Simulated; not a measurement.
## Response to strain in AlN

Start from AlN in the zinc blende structure (space group F-43m, No. 216; a = 4.403 Å). Axes: x, y, z lie along the cube axes.

Strains are applied to the cell and any free atomic positions relax.

All numbers come from Kohn–Sham DFT with the PBE functional, run with PAW and 420 eV plane waves, no spin-orbit coupling.

Notes on the quantities. energy relative to the base: free energy F.

```tsv
change	energy relative to the base	gap character	band gap	volume per atom
base	0 meV/atom	–	3.31 eV	10.67 Å³
uniaxial strain ε_zz = −2.00 %	…	indirect, Γ → M	3.21 eV	10.46 Å³
uniaxial strain ε_zz = −1.50 %	+2.1 meV/atom	indirect, Γ → M	3.24 eV	10.51 Å³
uniaxial strain ε_zz = −1.00 %	+0.9 meV/atom	indirect, Γ → M	3.26 eV	10.56 Å³
uniaxial strain ε_zz = −0.50 %	+0.2 meV/atom	indirect, Γ → M	…	10.62 Å³
uniaxial strain ε_zz = +1.00 %	+0.9 meV/atom	indirect, Γ → X	3.28 eV	10.78 Å³
uniaxial strain ε_zz = +1.50 %	+2.1 meV/atom	indirect, Γ → X	3.26 eV	10.83 Å³
uniaxial strain ε_zz = +2.00 %	…	indirect, Γ → X	3.24 eV	10.88 Å³
uniaxial strain ε_zz = +2.50 %	+5.8 meV/atom	indirect, Γ → X	…	10.94 Å³
uniaxial strain ε_zz = +3.00 %	+8.3 meV/atom	indirect, Γ → X	3.21 eV	10.99 Å³
```

Complete the table.


- uniaxial strain ε_zz = −2.00 %, energy relative to the base: +3.8 meV/atom
- uniaxial strain ε_zz = −0.50 %, band gap: 3.29 eV
- uniaxial strain ε_zz = +2.00 %, energy relative to the base: +3.7 meV/atom
- uniaxial strain ε_zz = +2.50 %, band gap: 3.23 eV

Whether these cells are dynamically stable was not tested. This is not the structure that AlN has at room temperature and ambient pressure. Labels are those of the standard path for the cell's own space group.
